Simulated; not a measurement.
Input and output of a self-consistent single point for BW (Imm2, 8 atoms in the cell) (unnamed code).

Computed with LDA (PW92), default PAW files made with PBE (plane waves; the unnamed code).

The change in words: lattice scaled by 0.98; kpoints.mp_grid.grid: 7 7 7 → 19 19 19; scf.occupations.width: 0.1 eV → 0.05 eV. Reference geometry:
```xyz
8
Lattice="-1.5703 1.5703 8.4860 1.5703 -1.5703 8.4860 1.5703 1.5703 -8.4860" Properties=species:S:1:pos:R:3 pbc="T T T"
B      1.5703     0.0000     6.9459
B      0.0000     0.0000    11.1390
B      0.0000     0.0000     5.8331
B      1.5703     0.0000     1.5901
W      0.0000     1.5703     0.9016
W      0.0000     0.0000    13.6306
W      0.0000     0.0000     3.3415
W      0.0000     1.5703     7.5845
```

Reference input (self-consistent single point, DFT, LDA (PW92), plane waves, default PAW files made with PBE): basis.ecutwfc = 420 eV; kpoints.mp_grid.grid = 7 7 7; hamiltonian.xc = lda; hamiltonian.pseudopotentials = {kind: paw} (the program's default PAW files); scf.occupations.method = fermi_dirac; scf.occupations.width = 0.1 eV. This run's input differs from it in these lines:

Unnamed-code input:
```diff
@@ -3,5 +3,5 @@
   lattice:
-    - [-1.570257, 1.570257, 8.486047]
-    - [1.570257, -1.570257, 8.486047]
-    - [1.570257, 1.570257, -8.486047]
+    - [-1.538852, 1.538852, 8.316326]
+    - [1.538852, -1.538852, 8.316326]
+    - [1.538852, 1.538852, -8.316326]
   atoms:
@@ -18,3 +18,3 @@
 kpoints:
-  mp_grid: { grid: [7, 7, 7] }
+  mp_grid: { grid: [19, 19, 19] }
 hamiltonian:
@@ -23,3 +23,3 @@
 scf:
-  occupations: { method: fermi_dirac, width: 0.1 eV }
+  occupations: { method: fermi_dirac, width: 0.05 eV }
 output:
```

Output (repeated stretches shortened):

```
SCF iter   1: F=—  HF=-41121.834389 eV  |F-HF|=—  |Δ(HF+E_count)|=         —  Δρ=8.43e-3  dr2=7.74e-2  ethr=1.77e-3  ⟨swp⟩=6.1  Hψ=170492  notcnv=0  defer=12
all-band conjugate gradients solve this SCF's bands
preconditioner: auto → Kerker (q_TF=auto, 2.662 Å⁻¹)
SCF iter   2: F=—  HF=-41121.817367 eV  |F-HF|=—  |Δ(HF+E_count)|=   1.70e-2  Δρ=4.17e-3  dr2=1.55e-2  ethr=1.14e-4  ⟨swp⟩=2.0  Hψ=56442  notcnv=0  defer=807
SCF iter   3: F=—  HF=-41121.813281 eV  |F-HF|=—  |Δ(HF+E_count)|=   4.09e-3  Δρ=7.77e-4  dr2=2.78e-4  ethr=2.28e-5  ⟨swp⟩=2.0  Hψ=57708  notcnv=0  defer=807
SCF iter   4: F=—  HF=-41121.813238 eV  |F-HF|=—  |Δ(HF+E_count)|=   4.33e-5  Δρ=9.24e-5  dr2=8.94e-6  ethr=4.09e-7  ⟨swp⟩=2.0  Hψ=58004  notcnv=0  defer=807
SCF iter   5: F=—  HF=-41121.813234 eV  |F-HF|=—  |Δ(HF+E_count)|=   3.45e-6  Δρ=3.12e-5  dr2=1.26e-6  ethr=1.32e-8  ⟨swp⟩=2.0  Hψ=57794  notcnv=0  defer=811
SCF iter   6: F=-41121.813234 eV  HF=-41121.813234 eV  |F-HF|=6.73e-8  |Δ(HF+E_count)|=   2.32e-7  Δρ=7.56e-6  dr2=8.57e-8  ethr=1.47e-10  ⟨swp⟩=7.5  Hψ=188490  notcnv=0
SCF 1 converged in 6 iterations: F = -41121.813234 eV  dr2 = 8.57e-8
Free energy (F): -41121.813234 eV
Internal energy: -41121.796166 eV  (E = F + TS)
E sigma→0 (E₀):  -41121.804700 eV
Entropy (-TS):   -0.017068 eV (-2.133 meV/atom)
Fermi energy:    22.695113 eV
--- Forces (eV/Å), atoms counted from 1 ---
  atom   1  B     -0.00000000     0.00000000    -0.62775181
  atom   2  B     -0.00000000     0.00000000    -0.03234024
  atom   3  B      0.00000000     0.00000000     0.12547386
  atom   4  B      0.00000000     0.00000000     0.05878270
  atom   5  W      0.00000000     0.00000000     0.04716386
  atom   6  W      0.00000000     0.00000000     0.07720285
  atom   7  W      0.00000000     0.00000000     0.17164018
  atom   8  W      0.00000000     0.00000000     0.17988185
--- Stress (GPa, compression-positive) ---
        9.345494       0.000000       0.000000
        0.000000       9.254334       0.000000
        0.000000       0.000000       9.523891
  P = ⅓ Tr σ = 9.3746 GPa (93.746 kbar)
  The stress holds the Pulay correction. Without it, at fixed plane waves, as pw.x and ABINIT print it: P = 9.2159 GPa
```

The run converged in 6 iterations. Against the reference run the free energy goes down by 6.0 meV/atom, the pressure goes from -12.76 to 9.37 GPa and the largest force goes from 0.534 to 0.628 eV/Å.

The starting cell comes from a database of computed structures (which also holds hypothetical and non-ambient phases and stackings), without a prior relaxation at this level. Its lattice was rescaled by up to half a per cent. One atom was moved a little off its site on purpose. For this run, on top of that: lattice scaled by 0.98. Spin polarisation is off. With a pressure of about 9 GPa the cell is away from its equilibrium volume at this level. The unnamed code's pressure includes its estimate of the finite-basis (Pulay) stress.

Cost on one core of a shared machine: roughly 4 min.
